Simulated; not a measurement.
Start from Se (space group P3_121, No. 152; a = 4.039 Å, c = 5.120 Å; made of chains).

Level of theory: PBEsol (plane waves to 420 eV, PAW, no spin-orbit coupling), earlier PAW set.

One change was made to it, and the crystal was relaxed again. It left the chain structure and became simple cubic (Pm-3m, one atom per cell). Results:

The band gap becomes zero (base: 0.39 eV); the density increases by 0.91 g/cm³, from 5.44 g/cm³ to 6.35 g/cm³; the shortest interatomic distance rises by 0.231 Å, from 2.437 Å to 2.668 Å.

What was done to the base?
(A) Se → As
(B) Se → Te
(C) Se → Ge

C, Se → Ge. For comparison, the shortest interatomic distance in the other runs: Se → As gives 2.690 Å; Se → Te gives 2.908 Å.

Spin-orbit coupling, missing from the scalar runs, can matter with Te. No phonon test of stability was made. As relaxed here, Ge is a hypothetical phase, not in the database extracts checked. For As in this form, whether it has been made was not checked. Ge and As both left the parent's chain structure on relaxing and became simple cubic (Pm-3m), while Te kept the chains. No dispersion term is included in the PBEsol runs. This is not the structure that As has at room temperature and ambient pressure. The zero or small gap of Te can change with the level of theory.

The program is a code for electronic structure.
